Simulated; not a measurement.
Consider a periodic stack without vacuum, bcc W (0 0 1) on polar orthorhombic Hf0.5Zr0.5O2, ordered (1 0 0), 1 Mg on Hf/Zr sites of the substrate and one O taken out at each interface (film strained to the substrate, faces as cut): substrate slab Zr11O46Mg2Hf11, film W30, surface cells [[-1, 1], [-1, -1]] and [[-2, 1], [-1, -2]], film strained by +1.0 and +1.6 %, faces O/O and W/W as cut (like faces can put a slab off its formula). Its start:

```
CELL_PARAMETERS angstrom
      7.21123     0.00000     0.04490
     -0.04398     7.21110     0.00664
     -0.11657    -2.07704    26.80749
ATOMIC_POSITIONS crystal
  Zr 0.50434 0.29963 0.18374
  Zr 0.00529 0.79697 0.18841
  Zr 0.28931 0.01680 0.08738
  Zr 0.78010 0.53329 0.08414
  O  0.70973 0.28704 0.04135
  O  0.21637 0.76516 0.06854
  O  0.24765 0.88298 0.16014
  O  0.75574 0.34636 0.15138
  O  0.45832 0.96236 0.01943
  O  0.01389 0.49708 0.03439
  O  0.53762 0.04015 0.12329
  O  0.03853 0.54555 0.13394
  Mg 0.69588 0.01986 0.05675
  Hf 0.24534 0.50075 0.08135
  Hf 0.52416 0.80539 0.17429
  Hf 0.01221 0.32266 0.18341
  O  0.92819 0.07882 0.20834
  O  0.42664 0.58167 0.21147
  O  0.49408 0.56624 0.11566
  O  0.70119 0.73821 0.04098
  O  0.28599 0.24597 0.04223
  O  0.77932 0.77918 0.14139
  O  0.24549 0.27053 0.14061
  Zr 0.50115 0.35817 0.38808
  Zr 0.00438 0.85474 0.38748
  Zr 0.26937 0.09341 0.28763
  Zr 0.76822 0.59521 0.28923
  O  0.68473 0.34515 0.25302
  O  0.17670 0.84133 0.25862
  O  0.24616 0.94326 0.35734
  O  0.74390 0.44044 0.35766
  O  0.50075 0.05335 0.22482
  O  0.99297 0.55238 0.23179
  O  0.53115 0.11183 0.32625
  O  0.03111 0.61177 0.32919
  Hf 0.74981 0.07553 0.27385
  Hf 0.25638 0.57471 0.27643
  Hf 0.51857 0.86923 0.37506
  Hf 0.01798 0.36551 0.37459
  O  0.92947 0.14095 0.41072
  O  0.43372 0.64416 0.41433
  O  0.48785 0.67038 0.31331
  O  0.98666 0.17610 0.30988
  O  0.73802 0.80469 0.23920
  O  0.24256 0.30672 0.23924
  O  0.77673 0.86774 0.33762
  O  0.27861 0.36644 0.33782
  Mg 0.48367 0.52624 0.59259
  Zr 0.00567 0.86549 0.59049
  Zr 0.26982 0.14645 0.48624
  Zr 0.76760 0.65876 0.48567
  O  0.67281 0.40025 0.46098
  O  0.17366 0.88864 0.45620
  O  0.23082 0.99547 0.54908
  O  0.49697 0.10968 0.42543
  O  0.99265 0.60400 0.42786
  O  0.52785 0.13208 0.52180
  O  0.00909 0.62846 0.52855
  Hf 0.75486 0.13217 0.47560
  Hf 0.25001 0.62176 0.47544
  Hf 0.48689 0.93432 0.57216
  Hf 0.05664 0.39193 0.57682
  O  0.98168 0.15388 0.60251
  O  0.28939 0.73120 0.59956
  O  0.48858 0.71055 0.51522
  O  0.98329 0.24044 0.50961
  O  0.74013 0.86155 0.43615
  O  0.23975 0.36254 0.43555
  O  0.78294 0.90789 0.53701
  O  0.29094 0.41113 0.53531
  W  0.74488 0.25806 0.73077
  W  0.94790 0.85609 0.72994
  W  0.34870 0.04892 0.73204
  W  0.54498 0.64679 0.72969
  W  0.14372 0.45702 0.73064
  W  0.65034 0.93209 0.67722
  W  0.84061 0.55530 0.67423
  W  0.24896 0.73469 0.67528
  W  0.44342 0.32197 0.67678
  W  0.04618 0.14940 0.67785
  W  0.73940 0.28730 0.84790
  W  0.94659 0.88708 0.84699
  W  0.34513 0.08936 0.84915
  W  0.54052 0.68652 0.84780
  W  0.14613 0.49077 0.84826
  W  0.64635 0.96996 0.79076
  W  0.84456 0.57094 0.79005
  W  0.24590 0.77233 0.79121
  W  0.44325 0.36985 0.79154
  W  0.04536 0.17359 0.79124
  W  0.73806 0.30806 0.96404
  W  0.95334 0.92361 0.95691
  W  0.33837 0.13081 0.96847
  W  0.56513 0.73041 0.97155
  W  0.10553 0.52265 0.96316
  W  0.64272 0.00487 0.90673
  W  0.83335 0.60487 0.90540
  W  0.25007 0.80201 0.90784
  W  0.44050 0.40971 0.91097
  W  0.04603 0.20843 0.90639
```

The start was prepared with a machine-learned potential, and the result is one local minimum, with the in-plane cell held and forces under 0.04 eV/Å; the film can end far from its bulk form.

Computed with PBE (plane waves to 420 eV, PAW). No spin–orbit coupling; the runs are not spin-polarised. Its k-point mesh 4×4×1, Fermi–Dirac width 0.05 eV.

Problem. Predict the relaxed interface.

Solution. 
* **interface area**: 52.0 Å²
* **period**: 26.23 Å
* **gaps between the outermost planes at the two interfaces**: 1.72 and 1.21 Å
* **O–W contacts across the interfaces within 1.22 times the sum of covalent radii**: 12, mean 2.10 Å
* **W–Zr contacts across the interfaces within 1.22 times the sum of covalent radii**: 11, mean 3.43 Å
* **Hf–W contacts across the interfaces within 1.22 times the sum of covalent radii**: 10, mean 3.52 Å
* **Mg–W contacts across the interfaces within 1.22 times the sum of covalent radii**: 7, mean 3.29 Å
